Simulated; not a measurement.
The parent structure is KNbO3 in the cubic perovskite structure (space group Pm-3m, No. 221; a = 3.996 Å). Axes: x, y, z lie along the cube axes.

All numbers come from r2SCAN (plane waves to 500 eV, PAW, no spin-orbit coupling).

Base values:

```
Item        Result
--------  --------
Pressure  0.01 GPa
Band gap   1.95 eV
```

One thing is altered: tensile biaxial strain of 1.98 % in the plane normal to [001], as in epitaxy on a mismatched substrate; the out-of-plane cell vector and the atoms relax.

### Question
Predict the new energy relative to the base, pressure, band gap and out-of-plane strain.

### Answer
The energy goes up by 14 meV/atom; the pressure (mean of the normal stresses, compression positive) shrinks by 5.591 GPa (0.01 GPa → -5.59 GPa); the band gap decreases by 0.124 eV to 1.82 eV; the out-of-plane strain is -0.71 %.

Whether these cells are dynamically stable was not tested. Many cubic perovskites are stable only at high temperature; tilts and polar distortions were not tested. This is not the structure that KNbO3 has at room temperature and ambient pressure.

The program is a code for electronic structure.
